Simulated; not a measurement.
BeF₂ (P3₁21, No. 152)

Level of theory: LDA (PAW).

Run with plane-wave cutoff 520 eV, 12×12×8 k mesh (along the axes of the cell as run), Fermi–Dirac smearing 0.01 eV, scalar-relativistic PAW data made under PBE.

Cell: relaxed at this level.

equilibrium volume per atom: 10.19 Å³/atom
bulk modulus: 25.6 GPa
band gap: 8.52 eV (indirect)
smallest direct gap on the k points sampled: 8.64 eV
lattice parameter a: 4.584 Å
c axis length: 5.040 Å

Note: the volume lies 9 % below that of the published cell; the bulk modulus comes from volumes at which shape and atoms were relaxed.

The computed numbers hold no vibrational or temperature effects.
